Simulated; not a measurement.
## BN: thickness series

Start from BN in the zinc blende structure (space group F-43m, No. 216).

```
BN
1.0
    0.00000     1.80256     1.80256
    1.80256     0.00000     1.80256
    1.80256     1.80256     0.00000
N B
1 1
Direct
  0.75000   0.75000   0.75000
  0.00000   0.00000   0.00000
```

Cartesian axes are those of the cell as printed.

Free-standing slabs (2 atom(s) a layer) normal to [110] with 15 Å of vacuum; in-plane cell held at bulk, atoms relaxed. The thinnest slabs rebuild: 1 layer becomes flat rows of straight B–N chains, and 2 layers become one puckered sheet in which each atom has three neighbours.

Calculations: PBEsol (plane waves to 420 eV, PAW, no SOC), earlier PAW set.

| change | gap character | band gap | thickness between the outermost nuclei |
|---|---|---|---|
| base | – | 4.29 eV | – |
| 1 layer | ? | ? | – |
| 2 layers | indirect, k = (0.077, 0.222, 0) in the run's primitive reciprocal basis → Γ–X (88 % along) | 4.34 eV | 1.07 Å |
| 3 layers | indirect, Z → X | 0.39 eV | 2.61 Å |
| 4 layers | ? | 2.45 eV | 3.80 Å |
| 5 layers | indirect, U → X | 2.14 eV | 5.10 Å |
| 6 layers | indirect, Γ → X | ? | 6.37 Å |
| 7 layers | indirect, Γ → X | 2.22 eV | 7.64 Å |

Problem. Complete the table.

Solution. 
- 1 layer, gap character: indirect, X → U
- 1 layer, band gap: 2.96 eV
- 4 layers, gap character: indirect, Γ → k = (0.462, 0, 0) in the run's primitive reciprocal basis
- 6 layers, band gap: 2.36 eV

Stability against distortions was not tested. k-point labels follow each cell's own Brillouin zone.

The program is a quantum-chemistry and plane-wave code.
